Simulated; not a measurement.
Here is the system:

```
BaZrO3
1.0
    4.22720     0.00000     0.00000
    0.00000     4.22720     0.00000
    0.00000     0.00000     4.22720
Ba Zr O
1 1 3
Direct
  0.00000   0.00000   0.00000
  0.50000   0.50000   0.50000
  0.00000   0.50000   0.50000
  0.50000   0.50000   0.00000
  0.50000   0.00000   0.50000
```

No spin polarisation.

Method: DFT with PBE, PAW potentials and a 420 eV plane-wave cutoff, spin-orbit coupling left out, earlier PAW set. Γ-centred 8×8×8 mesh, Fermi–Dirac width 0.05 eV.

Question: What is the computed gap character?

Answer: Indirect, R → Γ.

Question: What width of the top valence band does the calculation give?

Answer: 0.87 eV.

Question: What band gap does the calculation give?

Answer: 3.19 eV.

Question: Reading the symmetry off the cell above, what is its space group?

Answer: Pm-3m (No. 221).

No phonon test of stability was made. The cell was made from BaTiO3 by this change: Ti → Zr. Many cubic perovskites are stable only at high temperature; tilts and polar distortions were not tested.
